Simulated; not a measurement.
# MgSe, response to strain

The reference is MgSe in the rock salt structure (space group Fm-3m, No. 225).

```xyz
2
Lattice="0.0000 2.7248 2.7248 2.7248 0.0000 2.7248 2.7248 2.7248 0.0000" Properties=species:S:1:pos:R:3 pbc="T T T"
Mg     0.0000     0.0000     0.0000
Se     2.7248     2.7248     2.7248
```

Cartesian axes are those of the cell as printed.

Strains are applied to the cell and any free atomic positions relax; under biaxial strain the out-of-plane vector relaxes too.

Method: Kohn–Sham DFT with the PBEsol functional, run with PAW and 420 eV plane waves, without spin-orbit coupling.

Candidates:
(a) biaxial strain −0.50 %, plane normal [001], relaxed out of plane
(b) biaxial strain +3.00 %, plane normal [001], relaxed out of plane
(c) biaxial strain +2.50 %, plane normal [001], relaxed out of plane
(d) biaxial strain +2.00 %, plane normal [001], relaxed out of plane
(e) biaxial strain −1.00 %, plane normal [001], relaxed out of plane

Task: Order them by out-of-plane strain, highest first.

Result: (e) biaxial strain −1.00 %, plane normal [001], relaxed out of plane (+0.55 %), (a) biaxial strain −0.50 %, plane normal [001], relaxed out of plane (+0.27 %), (d) biaxial strain +2.00 %, plane normal [001], relaxed out of plane (-1.03 %), (c) biaxial strain +2.50 %, plane normal [001], relaxed out of plane (-1.27 %), (b) biaxial strain +3.00 %, plane normal [001], relaxed out of plane (-1.52 %)

Stability against distortions was not tested.
